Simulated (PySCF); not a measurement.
PySCF 2.14.0, B3LYP/def2-svp, df: Mo(O)2(OMe)(NMe2) (C[O][Mo](=[O])(=[O])[N](C)C), 17 atoms. The geometry is a generated start, not checked to be a minimum at this level.

```yaml
task: energy
method: b3lyp
basis: def2-svp
two_electron_scheme: density fitting
mol.max_memory: 3000 MB
mf.max_cycle: 100
mf.conv_tol: 1e-09 (default)
mf.grids.level: 3 (default)
effective_core_potentials: those of the basis set, past Kr
basis_functions: 174
grid_points: 209216
```

```xyz
17

Mo     0.9649     0.3705     0.7486
O      1.8045     1.7304     0.3698
O      0.7273     0.1015     2.3541
O      1.5244    -1.0770    -0.0965
C      2.2183    -2.2098    -0.5054
H      1.9667    -3.0599     0.1476
H      1.9476    -2.4589    -1.5412
H      3.3029    -2.0246    -0.4559
N     -0.7803     0.6912     0.0561
C     -1.9797     0.1236     0.6546
C     -1.1356     1.7618    -0.8641
H     -2.5276     0.8895     1.2253
H     -2.6477    -0.2710    -0.1218
H     -1.7021    -0.6901     1.3326
H     -1.7586     1.3797    -1.6832
H     -1.7001     2.5468    -0.3393
H     -0.2248     2.1964    -1.2813
```

Charge 0 and multiplicity 1 are set for this test and not shown to be the ground state.

With the defaults (mf.DIIS = CDIIS, mf.diis = true, mf.diis_space = 8, mf.init_guess = minao, mf.damp = 0, mf.diis_start_cycle = 1, newton = off) it converges in 15 Fock builds. One run each on 2 threads, 1 BLAS thread, with these changes:
- mf.damp = 0.7, mf.diis_start_cycle = 8
- mf.diis = false, mf.damp = 0.7, mf.diis_start_cycle = 999
- mf.diis_space = 3
- mf.diis_space = 20
- mf.diis_space = 5
- mf.DIIS = EDIIS
- mf.init_guess = mod_huckel
- mf.diis = false
- newton = Hessian by the SCF's own integrals

Question: Which of these changes keep the SCF from converging, or lead it to another solution?

Answer: No convergence: mf.DIIS = EDIIS; mf.diis = false (the run ends without SCF convergence in 100 cycles). The rest reach the solution of the defaults.

```tsv
setting	Fock builds	end
the defaults	15	same solution
mf.diis_space = 20	15	same solution
mf.damp = 0.7, mf.diis_start_cycle = 8	17	same solution
mf.diis_space = 5	19	same solution
mf.init_guess = mod_huckel	19	same solution
mf.diis = false, mf.damp = 0.7, mf.diis_start_cycle = 999	29	same solution
mf.diis_space = 3	43	same solution
newton = Hessian by the SCF's own integrals	52	same solution
mf.DIIS = EDIIS	101	no convergence
mf.diis = false	101	no convergence
```

Under newton the count holds the products with the orbital Hessian.
